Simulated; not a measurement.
A periodic model of amorphous IGZO (In18Ga18Zn18O72):

```
CELL_PARAMETERS angstrom
     11.75245     0.00000     0.00000
      0.00000    11.75245     0.00000
      0.00000     0.00000    11.75245
ATOMIC_POSITIONS crystal
  In 0.14819 0.67879 0.83688
  In 0.00516 0.57675 0.31218
  In 0.51496 0.30967 0.86538
  In 0.68318 0.53885 0.85575
  In 0.69893 0.30060 0.35457
  In 0.20914 0.29192 0.81956
  In 0.41805 0.51583 0.69267
  In 0.10325 0.49342 0.04794
  In 0.55232 0.42158 0.14060
  In 0.54704 0.07895 0.43731
  In 0.37421 0.55808 0.97517
  In 0.26481 0.64616 0.50817
  In 0.72236 0.97408 0.24229
  In 0.43018 0.78957 0.84831
  In 0.77544 0.80177 0.47631
  In 0.21582 0.04840 0.13290
  In 0.47570 0.84194 0.54549
  In 0.59877 0.05641 0.75020
  Ga 0.61142 0.70632 0.07511
  Ga 0.67864 0.75389 0.73120
  Ga 0.94008 0.43165 0.80229
  Ga 0.42599 0.34111 0.43437
  Ga 0.08313 0.11178 0.64810
  Ga 0.31986 0.30414 0.09006
  Ga 0.73127 0.63176 0.28815
  Ga 0.84992 0.78083 0.94468
  Ga 0.69740 0.35339 0.62254
  Ga 0.72684 0.20359 0.02659
  Ga 0.89185 0.50621 0.53527
  Ga 0.03165 0.03807 0.36688
  Ga 0.13291 0.98404 0.87913
  Ga 0.94872 0.02247 0.07402
  Ga 0.01481 0.25215 0.99430
  Ga 0.23525 0.86963 0.66442
  Ga 0.51212 0.57824 0.44902
  Ga 0.30065 0.89713 0.35459
  Zn 0.94510 0.83100 0.25663
  Zn 0.83164 0.19470 0.80232
  Zn 0.43531 0.85908 0.13142
  Zn 0.87982 0.93528 0.73244
  Zn 0.17280 0.74026 0.15024
  Zn 0.92365 0.68164 0.71386
  Zn 0.98825 0.26640 0.22968
  Zn 0.36111 0.11332 0.62779
  Zn 0.66748 0.93828 0.98188
  Zn 0.28115 0.49750 0.28155
  Zn 0.50256 0.12273 0.14553
  Zn 0.79372 0.09274 0.53647
  Zn 0.16450 0.39285 0.53735
  Zn 0.24722 0.19809 0.35788
  Zn 0.39131 0.06179 0.90981
  Zn 0.96184 0.26767 0.46090
  Zn 0.03374 0.76620 0.51238
  Zn 0.82601 0.45676 0.08709
  O  0.16476 0.25197 0.64812
  O  0.97631 0.75294 0.85804
  O  0.53936 0.37172 0.31641
  O  0.14334 0.73848 0.65223
  O  0.06884 0.51590 0.87508
  O  0.45797 0.72185 0.02058
  O  0.89767 0.81893 0.61468
  O  0.19200 0.33210 0.00104
  O  0.02034 0.28753 0.84124
  O  0.07831 0.19253 0.35368
  O  0.30551 0.19469 0.19941
  O  0.59646 0.41517 0.73600
  O  0.45866 0.92524 0.37800
  O  0.60307 0.13349 0.28149
  O  0.27378 0.36602 0.39622
  O  0.12439 0.66963 0.40666
  O  0.13059 0.48476 0.22197
  O  0.39344 0.18645 0.46805
  O  0.05733 0.15149 0.11079
  O  0.66564 0.20327 0.87743
  O  0.78114 0.79062 0.29022
  O  0.21179 0.63918 0.02011
  O  0.83436 0.32769 0.70614
  O  0.01861 0.02919 0.77378
  O  0.72422 0.98291 0.42758
  O  0.64589 0.65191 0.41881
  O  0.70972 0.33008 0.12118
  O  0.99664 0.89201 0.40681
  O  0.38917 0.86776 0.69916
  O  0.74164 0.67216 0.99110
  O  0.60564 0.85729 0.13132
  O  0.96718 0.52479 0.67327
  O  0.33120 0.63450 0.81722
  O  0.01374 0.42296 0.46261
  O  0.44364 0.16068 0.77785
  O  0.85777 0.24237 0.33046
  O  0.82612 0.45039 0.91798
  O  0.54484 0.47750 0.96487
  O  0.28650 0.83049 0.49647
  O  0.61290 0.59183 0.18325
  O  0.25594 0.50268 0.61412
  O  0.84028 0.90726 0.03907
  O  0.21723 0.85765 0.83831
  O  0.21501 0.02450 0.62538
  O  0.01741 0.71006 0.17801
  O  0.64673 0.83050 0.59998
  O  0.29320 0.82987 0.20976
  O  0.84101 0.52968 0.23802
  O  0.44736 0.66039 0.57416
  O  0.75383 0.85918 0.83191
  O  0.46664 0.25675 0.03960
  O  0.89211 0.64431 0.45311
  O  0.22874 0.11324 0.89473
  O  0.76639 0.62459 0.71963
  O  0.66973 0.21929 0.52492
  O  0.38750 0.01287 0.07410
  O  0.09157 0.94947 0.03141
  O  0.75781 0.43035 0.49749
  O  0.50818 0.02582 0.59929
  O  0.37878 0.59660 0.36389
  O  0.52893 0.95069 0.88131
  O  0.19760 0.01466 0.31686
  O  0.66746 0.07052 0.08571
  O  0.87642 0.15435 0.97937
  O  0.56193 0.67599 0.80339
  O  0.91458 0.00621 0.23239
  O  0.96733 0.11333 0.53489
  O  0.35764 0.39742 0.82989
  O  0.36720 0.45382 0.13081
  O  0.77307 0.06697 0.70407
  O  0.49801 0.43854 0.53380
  O  0.97131 0.36774 0.09563
```

Methods: PBE, scalar-relativistic without spin-orbit coupling; r2SCAN, scalar-relativistic without spin-orbit coupling. Neutral PBE cell, which sets geometry, pressure and energy: sampling: a 2×2×2 Γ-centred mesh; Fermi-Dirac width 0.02 eV; no spin polarisation.

A CHGNet melt-quench gave the starting glass, which DFT then relaxed. O atoms were pushed apart under 1.9 Å during the dynamics, to hinder bonds among them. The hot cell started wider than the set density and was brought back towards it in steps. It is the lowest in DFT energy of 4 quenches. It is a model cell: composition and starting density were chosen by hand, and all elements were melted together. No dispersion term was used. Its density started from a set value of 5.90 and ended at 5.78 g/cm³. Cooling (nominally 170 K/ps over its main leg) ran many orders faster than in experiment, which tends to leave more defects and strain. One small periodic cell is one sample of the glass; other quenches scatter about these values. The volume was free in the relaxation, at fixed shape.

Task: Give the pressure, the energy against reference phases and the spacing of the highest filled and lowest empty levels.

Result: 
```yaml
Pressure on a 2×2×2 Γ-centred mesh: 0.06 GPa
Largest force and stress component on that mesh (the relaxation ran on the zone centre alone): 0.03 eV/Å and 1.4 GPa
Energy relative to spinel ZnGa2O4 + bixbyite In2O3 + wurtzite ZnO (lowest mix at this level among the phases computed, not always the ambient ones): 0.166 eV/atom
Level gap on a 2×2×2 Γ-centred mesh (PBE): 0.60 eV
Level gap at the zone centre (PBE): 0.60 eV
Level gap at the zone centre (r2SCAN): 1.02 eV
Distance between the nearest levels spread over more than a fifth of the atoms or a third of the atoms of their main element (six at least) (PBE, zone centre): 0.91 eV
```

Task: At PBE and the zone centre, how localised are the states just below and above the Fermi level (participation number: the atoms over which a state spreads)?

Result: The highest filled state is spread over 9.4 atoms' worth, largest on O70, with weights by element (charge in smoothed Voronoi cells) O 0.79, Zn 0.17, Ga 0.02. The lowest empty state is spread over 115.9 atoms' worth, largest on In6, with weights by element (charge in smoothed Voronoi cells) O 0.51, In 0.21, Zn 0.15.

At PBE the levels at the filled edge of the gap are localised (band-tail or defect states), and the nearest spread-out levels lie 0.9 eV apart at the zone centre.

Neighbours within In-In 3.12 Å, In-Ga 2.90 Å, In-Zn 2.90 Å, In-O 2.66 Å, Ga-Ga 2.68 Å, Ga-Zn 2.68 Å, Ga-O 2.44 Å, Zn-Zn 2.68 Å, Zn-O 2.40 Å, O-O 1.58 Å count as bonded. Two cations that share two anions don't count as bonded, nor two that share one unless they lie closer than In-In 3.04 Å, In-Ga 2.82 Å, In-Zn 2.82 Å, Ga-Ga 2.61 Å, Ga-Zn 2.61 Å, Zn-Zn 2.61 Å.
